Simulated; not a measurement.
Relaxed 64-atom cells of (Ga,In)P in the zinc blende type, of low symmetry and near-random order, with the end members in the same type and cell. Left out are ordered and sheared cells and those that changed their type; one cell stands for each fraction.

These are PBE (plane waves to 420 eV, PAW) values and carry that method's errors. No spin–orbit coupling; PBE gaps are too small against experiment.

```json
[
 {"cell": "GaP", "fraction of In": "0", "volume (Å³/atom)": "20.88"},
 {"cell": "Ga7InP8", "fraction of In": "0.1250", "volume (Å³/atom)": "21.51"},
 {"cell": "Ga3InP4", "fraction of In": "0.2500", "volume (Å³/atom)": "22.18"},
 {"cell": "GaInP2", "fraction of In": "0.5000", "volume (Å³/atom)": "23.56"},
 {"cell": "GaIn3P4", "fraction of In": "0.7500", "volume (Å³/atom)": "withheld"},
 {"cell": "GaIn7P8", "fraction of In": "0.8750", "volume (Å³/atom)": "25.69"},
 {"cell": "InP", "fraction of In": "1", "volume (Å³/atom)": "26.46"}
]
```

Fit y = y0 + (y1 − y0) x − b x (1 − x), with y0 and y1 the end rows to the rows shown by least squares, with x the second column and y the third, and predict the withheld row.

The fit gives b = 0.50, with a root-mean-square miss of 0.011 on the rows shown. At x = 0.7500 it predicts 24.97; the run gives 24.96, a miss of +0.01.
